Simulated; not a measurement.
InP (F-43m), PBEsol with spin-orbit coupling, rigid bands: band gap 0.54 eV, N_c = 3.00e17 cm⁻³ and N_v = 2.30e19 cm⁻³ at 300 K, conductivity masses of 0.0565 mₑ (electrons) and 0.558 mₑ (holes). Take k_BT = 0.02585 eV.

Problem. What thermal injection velocity √(2k_BT/πm) limits a ballistic channel?

Solution. 2.26e7 cm/s for electrons and 7.20e6 cm/s for holes, a ratio of √(m_h/m_e) = 3.14, for dilute carriers.

Problem. Find the intrinsic carrier density and the intrinsic Fermi level.

Solution. n_i = √(N_c N_v) exp(−E_g/2k_BT) = 2.63e18 × exp(−10.44) = 7.6e13 cm⁻³. The level lies (k_BT/2) ln(N_v/N_c) = 56 meV from mid-gap (positive towards the conduction band). Each 0.1 eV added to the gap lowers n_i by a factor of 6.9.

Rigid, parabolic bands with the computed gap; masses take one relaxation time for all states.
